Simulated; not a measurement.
## HfC under a change: biaxial strain −1.62 %, plane normal [111]

The parent structure is HfC in the rock salt structure (space group Fm-3m, No. 225; a = 4.6514 Å; relaxed with 0.1 eV smearing). Axes: x, y, z lie along the cube axes.

Modification: biaxial strain −1.62 %, plane normal [111] (Cartesian); in-plane vectors clamped, the third vector and the atoms free.

Calculations: PBE (PAW; 420 eV plane waves; no spin-orbit coupling). k-mesh 21×21×21 (Γ-centred); smearing 0.1 eV (Fermi–Dirac).

The volume per atom shrinks by 0.30 Å³ to 12.28 Å³ and the space group goes from Fm-3m (No. 225) to R-3m (No. 166). The shortest interatomic distance drops by 0.018 Å (2.326 Å → 2.307 Å) and the energy rises by 11 meV/atom. The pressure goes from zero to 6.0 GPa and the band gap is still zero. The out-of-plane strain amounts to +0.84 % and the ratio −ε⊥/ε∥ amounts to 0.52. The mean in-plane stress (compression positive) amounts to +8.9 GPa.

Relaxations keep the symmetry of their start, so a distortion to a lower symmetry or another phase is not found.
